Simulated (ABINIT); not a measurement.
ABINIT run on WCl6 (R-3, 7 atoms in the cell): self-consistent single point.

Method of the run: PBEsol+U, PAW (JTH v2.0 PBE PAW, files made for PBE) (plane waves; ABINIT).

```
WCl6
1.0
    3.11777     1.80005     5.67032
   -3.11777     1.80005     5.67032
    0.00000    -3.60010     5.67032
W Cl
1 6
Direct
  0.00000   0.00000   0.00000
  0.91809   0.62370   0.22480
  0.08191   0.37630   0.77520
  0.22480   0.91809   0.62370
  0.77520   0.08191   0.37630
  0.62370   0.22480   0.91809
  0.37630   0.77520   0.08191
```

Reference input (self-consistent single point, DFT, PBEsol, plane waves, PAW (JTH v2.0 PBE PAW, files made for PBE)): pseudos = [W.GGA_PBE-JTH.xml, Cl.GGA_PBE-JTH.xml]; ecut = 707 eV; pawecutdg = 1415 eV; pawxcdev = 0; ixc = -116133; occopt = 7; tsmear = 0.05 eV; ngkpt = 3 3 3; nshiftk = 1; shiftk = 0 0 0; potentials = JTH v2.0 PBE PAW; nband = 36. This run's input differs from it in these lines:

```diff
@@ -24,2 +24,6 @@
 ixc -116133
+usepawu 1
+lpawu 2 -1
+upawu 3 0 eV
+jpawu 0 0 eV
 occopt 7
```

Log, with long lists cut:

```
--- !BeginCycle
solver: {iscf: 17, nstep: 60, nline: 4, wfoptalg: 10, }
tolerances: {tolvrs: 1.00E-10, }
...

     iter   Etot(hartree)      deltaE(h)  residm     nres2
 ETOT  1  -151.74832624914    -1.517E+02 9.258E+00 7.761E+01
 ETOT  2  -160.19616862775    -8.448E+00 3.123E-02 2.083E+02
 ETOT  3  -159.86772387756     3.284E-01 1.759E-02 6.061E+01
 ETOT  4  -159.76909975656     9.862E-02 1.015E-02 1.924E+00
 ETOT  5  -159.78523642647    -1.614E-02 2.854E-03 8.368E+00
   [... 11 lines left out ...]
 ETOT 17  -159.77220111290    -5.573E-10 1.169E-04 6.313E-09
 ETOT 18  -159.77220111294    -4.570E-11 7.783E-05 9.574E-10
 ETOT 19  -159.77220111296    -1.259E-11 6.390E-05 1.118E-10
 ETOT 20  -159.77220111296    -2.871E-12 4.025E-05 2.652E-11
 At SCF step   20       nres2   =  2.65E-11 < tolvrs=  1.00E-10 =>converged.

 Cartesian components of stress tensor (hartree/bohr^3)
  sigma(1 1)= -8.93362020E-06  sigma(3 2)=  0.00000000E+00
  sigma(2 2)= -8.93362014E-06  sigma(3 1)=  0.00000000E+00
  sigma(3 3)= -1.00150064E-05  sigma(2 1)=  0.00000000E+00

 ----iterations are completed or convergence reached----

 reduced coordinates (array xred) for    7 atoms
       0.000000000000      0.000000000000      0.000000000000
       0.918090000000      0.623700000000      0.224800000000
       0.081910000000      0.376300000000      0.775200000000
       0.224800000000      0.918090000000      0.623700000000
       0.775200000000      0.081910000000      0.376300000000
       0.623700000000      0.224800000000      0.918090000000
   [... lines left out ...]
 Fermi (or HOMO) energy (hartree) =   0.01772   Average Vxc (hartree)=  -0.31244
 Fermi (or HOMO) energy (eV) =   0.48221   Average Vxc (eV)=  -8.50179
   [... lines left out ...]
'-kT*entropy'       : -3.64819222810057E-18
total_energy        : -1.59772201357898E+02
total_energy_eV     : -4.34762270130697E+03
...

-Cartesian components of stress tensor (GPa)         [Pressure=  2.7344E-01 GPa]
- sigma(1 1)= -2.62836136E-01  sigma(3 2)=  0.00000000E+00
- sigma(2 2)= -2.62836135E-01  sigma(3 1)=  0.00000000E+00
- sigma(3 3)= -2.94651612E-01  sigma(2 1)=  0.00000000E+00

 Calculation completed.
```

The run converged in 20 iterations. Against the reference run the pressure goes from -0.29 to 0.27 GPa, the largest force goes from 0.084 to 0.044 eV/Å and the gap on the mesh goes from 1.663 to 1.849 eV.

The starting cell comes from a database of computed structures (which also holds hypothetical and non-ambient phases and stackings), without a prior relaxation at this level. Spin-orbit coupling is off. Spin polarisation is off. The U value is a test value, and it acts on the 5d shell of W(VI), which is formally empty. The potentials were made for another functional than the one used.

Cost on one core of a shared machine: roughly 5 min.
